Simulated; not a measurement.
## A computed series for TaN: response to strain

Consider TaN in the rock salt structure (space group Fm-3m, No. 225; a = 4.417 Å). Axes: x, y, z lie along the cube axes.

Strains are applied to the cell and any free atomic positions relax; under biaxial strain the out-of-plane vector relaxes too.

Level of theory: PBE, PAW, 420 eV (no spin-orbit coupling).

Candidates:
(a) biaxial strain −1.08 %, plane normal [001], relaxed out of plane
(b) uniaxial strain ε_zz = −1.31 %
(c) strain tensor (xx, yy, zz, yz, xz, xy) = (+0.46, +1.68, −0.45, −0.88, +0.05, +0.97) %
(d) tensor shear ε_xz = −1.56 %

Notes on the quantities. energy relative to the base: free energy F.

Order them by energy relative to the base, lowest first.

(d) tensor shear ε_xz = −1.56 % (+1.8 meV/atom), (b) uniaxial strain ε_zz = −1.31 % (+4.3 meV/atom), (a) biaxial strain −1.08 %, plane normal [001], relaxed out of plane (+6.5 meV/atom), (c) strain tensor (xx, yy, zz, yz, xz, xy) = (+0.46, +1.68, −0.45, −0.88, +0.05, +0.97) % (+8.0 meV/atom)

Without a gap, meshes like the base's 18×18×18 leave anisotropic stresses uncertain by several tenths of a GPa, and small strain energies with them. No phonon test of stability was made. All final runs are without spin polarisation. This is not the structure that TaN has at room temperature and ambient pressure.
